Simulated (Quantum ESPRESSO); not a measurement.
## Worked example: self-consistent single point of Nb3Sn (Pm-3n, 8 atoms in the cell) in Quantum ESPRESSO

Method of the run: PBE, PseudoDojo standard norm-conserving (PBE) pseudopotentials (plane waves; Quantum ESPRESSO 7.5).

Input:

```fortran
&control
  calculation = 'scf'
  prefix = 'Nb3Sn'
  outdir = './tmp'
  pseudo_dir = './'
  tprnfor = .true.
  tstress = .true.
/
&system
  ibrav = 0
  nat = 8
  ntyp = 2
  ecutwfc = 85
  occupations = 'smearing'
  smearing = 'gauss'
  degauss = 0.0147
/
&electrons
  conv_thr = 1.0d-10
  mixing_beta = 0.7
/
ATOMIC_SPECIES
Sn   118.7100  Sn.upf
Nb    92.9064  Nb.upf
ATOMIC_POSITIONS alat
Sn    0.00000000    0.00000000    0.00000000
Sn    0.50000000    0.50000000    0.50000000
Nb    0.25000000    0.00000000    0.50000000
Nb    0.50000000    0.75000000    0.00000000
Nb    0.75000000    0.00000000    0.50000000
Nb    0.50000000    0.25000000    0.00000000
Nb    0.00000000    0.50000000    0.75000000
Nb    0.00000000    0.50000000    0.25000000
K_POINTS automatic
5 5 5  0 0 0
CELL_PARAMETERS angstrom
   5.27300000     0.00000000     0.00000000
   0.00000000     5.27300000     0.00000000
   0.00000000     0.00000000     5.27300000
```

Log, with long lists cut:

```
     Message from routine setup:
     using ibrav=0 with symmetry is DISCOURAGED, use correct ibrav instead
     G-vector sticks info
     --------------------
     sticks:   dense  smooth     PW     G-vecs:    dense   smooth      PW
     Sum        2701    2701    749               104943   104943   15155

     bravais-lattice index     =            0
     lattice parameter (alat)  =       9.9645  a.u.
     unit-cell volume          =     989.3955 (a.u.)^3
     number of atoms/cell      =            8
     number of atomic types    =            2
     number of electrons       =       106.00
     number of Kohn-Sham states=           64
     kinetic-energy cutoff     =      85.0000  Ry
     charge density cutoff     =     340.0000  Ry
     scf convergence threshold =      1.0E-10
     mixing beta               =       0.7000
     number of iterations used =            8  plain     mixing
     Exchange-correlation= PBE
                           (   1   4   3   4   0   0   0)

     crystal axes: (cart. coord. in units of alat)
               a(1) = (   1.000000   0.000000   0.000000 )
               a(2) = (   0.000000   1.000000   0.000000 )
               a(3) = (   0.000000   0.000000   1.000000 )

     reciprocal axes: (cart. coord. in units 2 pi/alat)
               b(1) = (  1.000000  0.000000  0.000000 )
               b(2) = (  0.000000  1.000000  0.000000 )
               b(3) = (  0.000000  0.000000  1.000000 )

     ./Sn.upf
     Pseudo is Norm-conserving + core correction, Zval = 14.0
     Using radial grid of 1640 points,  8 beta functions with:

     ./Nb.upf
     Pseudo is Norm-conserving + core correction, Zval = 13.0
     Using radial grid of 1680 points,  6 beta functions with:

     atomic species   valence    mass     pseudopotential
     Sn               14.00   118.71000     Sn( 1.00)
     Nb               13.00    92.90640     Nb( 1.00)

     48 Sym. Ops., with inversion, found (24 have fractional translation)

   Cartesian axes

     site n.     atom                  positions (alat units)
         1        Sn     tau(   1) = (   0.0000000   0.0000000   0.0000000  )
         2        Sn     tau(   2) = (   0.5000000   0.5000000   0.5000000  )
         3        Nb     tau(   3) = (   0.2500000   0.0000000   0.5000000  )
         4        Nb     tau(   4) = (   0.5000000   0.7500000   0.0000000  )
         5        Nb     tau(   5) = (   0.7500000   0.0000000   0.5000000  )
         6        Nb     tau(   6) = (   0.5000000   0.2500000   0.0000000  )
         7        Nb     tau(   7) = (   0.0000000   0.5000000   0.7500000  )
         8        Nb     tau(   8) = (   0.0000000   0.5000000   0.2500000  )

     number of k points=    10  Gaussian smearing, width (Ry)=  0.0147
                       cart. coord. in units 2pi/alat
        k(    1) = (   0.0000000   0.0000000   0.0000000), wk =   0.0160000
        k(    2) = (   0.0000000   0.0000000   0.2000000), wk =   0.0960000
        k(    3) = (   0.0000000   0.0000000   0.4000000), wk =   0.0960000
   [... 7 lines left out ...]

     Dense  grid:   104943 G-vectors     FFT dimensions: (  60,  60,  60)

     Initial potential from superposition of free atoms

     starting charge     105.9830, renormalised to     106.0000

     Self-consistent Calculation

     iteration #  1     ecut=    85.00 Ry     beta= 0.70
     Davidson diagonalization with overlap
     ethr =  1.00E-02,  avg # of iterations =  2.2

     Threshold (ethr) on eigenvalues was too large:
     Diagonalizing with lowered threshold

     Davidson diagonalization with overlap
     ethr =  4.67E-04,  avg # of iterations =  5.6

     total energy              =   -1062.74020578 Ry
     estimated scf accuracy    <       0.58586423 Ry

     iteration #  2     ecut=    85.00 Ry     beta= 0.70
     Davidson diagonalization with overlap
     ethr =  5.53E-04,  avg # of iterations =  2.4

     total energy              =   -1062.85879028 Ry
     estimated scf accuracy    <       0.09779479 Ry

     iteration #  3     ecut=    85.00 Ry     beta= 0.70
     Davidson diagonalization with overlap
     ethr =  9.23E-05,  avg # of iterations =  4.3

     total energy              =   -1062.88502761 Ry
     estimated scf accuracy    <       0.00658611 Ry

   [... 5 blocks of this kind left out ...]

     iteration #  9     ecut=    85.00 Ry     beta= 0.70
     Davidson diagonalization with overlap
     ethr =  6.74E-12,  avg # of iterations =  3.9

     total energy              =   -1062.88650769 Ry
     estimated scf accuracy    <          1.5E-10 Ry

     iteration # 10     ecut=    85.00 Ry     beta= 0.70
     Davidson diagonalization with overlap
     ethr =  1.39E-13,  avg # of iterations =  5.0

     End of self-consistent calculation

          k = 0.0000 0.0000 0.0000 ( 13133 PWs)   bands (ev):

   -36.8803 -36.8052 -36.8052 -36.5780 -36.5780 -36.5780 -13.8260 -13.8260
   -13.6740 -13.1076 -13.1076 -13.1076 -12.7429 -12.7429 -12.7429 -12.7204
   -12.7204 -12.7204 -12.6257 -12.6257 -12.6257 -12.0048 -12.0048 -12.0048
    -3.2397  -3.2397  -3.2245  -3.2245  -3.1999  -3.1999  -3.1999  -3.1966
    -3.1966  -3.1966   8.3543   9.8793  14.0258  14.0258  14.0258  14.3994
    14.3994  14.3994  14.8557  14.8557  15.3506  15.8172  15.8172  15.8172
    16.2586  17.1033  17.1033  17.1033  17.6014  17.6014  20.0632  20.0632
    20.0632  20.1762  21.1572  21.1572  21.3419  21.3419  21.4789  21.4792

          k = 0.0000 0.0000 0.2000 ( 13105 PWs)   bands (ev):

   -36.8688 -36.8106 -36.7885 -36.6021 -36.5780 -36.5780 -13.8198 -13.7715
   -13.5882 -13.1036 -13.1036 -13.0662 -12.7824 -12.7824 -12.7562 -12.7318
   -12.6723 -12.6723 -12.6372 -12.6372 -12.6370 -12.1889 -12.0053 -12.0053
    -3.2390  -3.2360  -3.2264  -3.2242  -3.2037  -3.2037  -3.1997  -3.1976
    -3.1976  -3.1971   8.5738   9.8135  13.7853  14.0737  14.1063  14.1063
    14.5199  14.5199  14.7955  15.4187  15.6297  15.6910  15.8016  15.8016
    16.3715  17.0734  17.1575  17.1575  17.6671  17.6806  19.6507  19.9287
    19.9287  20.6222  20.7319  20.8523  21.0635  21.1251  21.1252  21.2347

   [... 8 blocks of this kind left out ...]

     the Fermi energy is    17.6604 ev

!    total energy              =   -1062.88650769 Ry
     estimated scf accuracy    <          2.8E-11 Ry
     smearing contrib. (-TS)   =      -0.01671787 Ry
     internal energy E=F+TS    =   -1062.86978982 Ry

     The total energy is F=E-TS. E is the sum of the following terms:
     one-electron contribution =    -149.46617740 Ry
     hartree contribution      =     144.97870403 Ry
     xc contribution           =    -245.58669358 Ry
     ewald contribution        =    -812.79562287 Ry

     convergence has been achieved in  10 iterations

     Forces acting on atoms (cartesian axes, Ry/au):

     atom    1 type  1   force =     0.00000000    0.00000000    0.00000000
   [... zero for the other atoms too ...]

     Total force =     0.000000     Total SCF correction =     0.000000

          total   stress  (Ry/bohr**3)                   (kbar)     P=       47.68
   0.00032412   0.00000000   0.00000000           47.68        0.00        0.00
   0.00000000   0.00032412   0.00000000            0.00       47.68        0.00
   0.00000000   0.00000000   0.00032412            0.00        0.00       47.68

   JOB DONE.
```

The run converged in 10 iterations.

The starting cell comes from a database of published, mostly measured structures (it also holds non-ambient and calculated ones), without a prior relaxation at this level. Spin polarisation is off. With a pressure of about 5 GPa the cell is away from its equilibrium volume at this level.

Cost on one core of a shared machine: roughly 4 min.
